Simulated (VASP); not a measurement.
# AlN: band gap against strain

AlN (zinc blende, F-43m, 10.266 Å³/atom and stress up to 0.11 GPa in the relaxed cell, cube axes along x, y and z) under an engineering shear γ in the xy plane. LDA in VASP (plane waves, PAW), 600 eV, 12×12×12 Γ-centred mesh, Gaussian smearing 0.05 eV; ions are relaxed, or left where forces stay under 0.02 eV/Å, within the symmetry of each cell. Gaps are the smallest on the run's k-mesh, which can miss an edge that lies off it, without spin-orbit coupling; in all rows the valence edge lies at Γ and the conduction edge at about 1.4 Å⁻¹ from Γ.

Here s stands for strain and Eg for gap.

```csv
strain (%),gap (eV)
0.00,3.23
0.50,3.21
1.00,3.18
1.50,3.16
3.00,?
```

Problem. Fit Eg against s with a straight line, and predict the withheld value at s = 3.00.

Solution. Means: s 0.75000, Eg 3.195. About the means, the sum of products is -0.060000 and the sum of squares of s is 1.2500; the slope is their ratio. Least squares gives Eg = 3.231 - 0.0480·s. Residuals (row less fit): -0.001, 0.003, -0.003, 0.001; standard error 0.003 (degrees of freedom: 2). Over these rows the gap moves by -4.8 ± 0.3 eV per unit strain. At the withheld row, Eg = 3.231 - 0.0480 × 3.0 = 3.087 eV. The calculation gives 3.07 eV, 0.017 eV below the prediction (10.6 % of the range of Eg in the table). The row lies outside the fitted rows, so this is an extrapolation. The scatter of the fitted rows lies at the last printed digit.

AlN is here a metastable form; wurtzite is the usual one. Rows are the converged runs of the series near zero and its far end, less any whose ions stayed unrelaxed beside relaxed ones; series whose fitted rows scatter by over a few per cent of the range, as at a crossing or softening among them, aren't shown in this form. Most that stay on the fit to the last digits aren't either.
